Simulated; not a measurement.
A 95-atom cell of Si vacancy + B on the C site in 4H silicon carbide, charge −2, off equilibrium (a step of a relaxation). Calculation: PBE, PAW (plane waves to 420 eV). 2×2×2 shifted k-points, spin-polarised from a moment of 1 μB. The relaxation began from the geometry relaxed at the charge before, with small random moves.

```
95
Lattice="9.282 0.000 0.000 0.000 10.718 0.000 0.000 0.000 10.129" Properties=species:S:1:pos:R:3 pbc="T T T"
Si     0.001    -0.015    10.085
Si     0.024     1.715     2.469
Si     0.033     3.584     7.589
Si     1.595     0.900     7.593
Si     1.583     2.688     5.113
Si     1.552     2.687    10.126
Si     1.546     4.446     2.530
C     -0.032    -0.020     1.827
C     -0.010     0.013     7.088
B     -0.004     1.733     4.407
C     -0.004     3.569     9.497
C      1.557     0.900     9.507
C      1.584     2.663     1.885
C      1.595     2.726     6.995
C      1.567     4.450     4.465
Si    -0.006     5.341     5.058
Si    -0.002     5.350    10.128
Si    -0.008     7.141     2.522
Si    -0.031     8.925     7.551
Si     1.546     6.256     7.597
Si     1.528     8.056     5.102
Si     1.546     8.036    10.111
Si     1.561     9.811     2.534
C      0.003     5.349     1.898
C     -0.006     5.357     6.960
C     -0.005     7.140     4.429
C     -0.007     8.920     9.481
C      1.548     6.253     9.498
C      1.545     8.025     1.886
C      1.545     8.039     6.962
C      1.664     9.782     4.343
Si     3.089     0.005     5.095
Si     3.094     0.004    10.128
Si     3.102     1.779     2.567
Si     3.105     3.586     7.611
Si     4.643     0.899     7.599
Si     4.635     2.691     5.070
Si     4.639     2.684    10.131
Si     4.634     4.466     2.528
C      3.092     0.002     1.884
C      3.118     0.039     6.968
C      3.138     1.805     4.405
C      3.099     3.581     9.514
C      4.639     0.895     9.499
C      4.639     2.681     1.897
C      4.637     2.688     6.968
C      4.635     4.471     4.439
Si     3.092     5.350     5.067
Si     3.092     5.360    10.137
Si     3.089     7.149     2.527
Si     3.094     8.936     7.595
Si     4.644     6.265     7.596
Si     4.641     8.039     5.063
Si     4.641     8.036    10.122
Si     4.632     9.822     2.521
C      3.085     5.356     1.897
C      3.092     5.363     6.964
C      3.086     7.139     4.430
C      3.092     8.940     9.495
C      4.637     6.258     9.504
C      4.633     8.037     1.892
C      4.642     8.041     6.959
C      4.630     9.825     4.428
Si     6.181     0.002     5.091
Si     6.187     0.005    10.119
Si     6.207     1.805     2.552
Si     6.178     3.584     7.610
Si     7.692     0.902     7.600
Si     7.669     2.678     5.135
Si     7.731     2.681    10.120
Si     7.730     4.450     2.530
C      6.178     0.006     1.888
C      6.211     0.012     6.984
C      6.174     1.776     4.414
C      6.176     3.575     9.508
C      7.729     0.892     9.502
C      7.714     2.691     1.904
C      7.696     2.678     7.025
C      7.705     4.456     4.450
Si     6.186     5.350     5.070
Si     6.184     5.365    10.133
Si     6.187     7.136     2.525
Si     6.190     8.940     7.593
Si     7.731     6.250     7.588
Si     7.737     8.023     5.032
Si     7.728     8.031    10.114
Si     7.739     9.840     2.529
C      6.186     5.349     1.901
C      6.180     5.368     6.960
C      6.188     7.132     4.429
C      6.191     8.934     9.491
C      7.736     6.251     9.492
C      7.736     8.022     1.882
C      7.735     8.046     6.954
C      7.578     9.774     4.332
```

Problem. Which atoms (counted from 1) feel the largest forces, and how much energy is released by the end of this relaxation?

Solution. 
```json
[
 {"atom": "Si68", "Fx": "2.29", "Fy": "-0.58", "Fz": "-0.05", "size (eV/Å)": "2.36"},
 {"atom": "Si4", "Fx": "-2.23", "Fy": "-0.28", "Fz": "-0.17", "size (eV/Å)": "2.26"},
 {"atom": "Si21", "Fx": "0.16", "Fy": "0.93", "Fz": "-1.54", "size (eV/Å)": "1.80"},
 {"atom": "Si19", "Fx": "0.61", "Fy": "1.61", "Fz": "0.17", "size (eV/Å)": "1.73"},
 {"atom": "Si32", "Fx": "-0.82", "Fy": "-0.09", "Fz": "-1.46", "size (eV/Å)": "1.68"},
 {"atom": "Si85", "Fx": "-0.09", "Fy": "1.52", "Fz": "-0.07", "size (eV/Å)": "1.52"}
]
```
Relaxation lowers the energy by 0.84 eV.
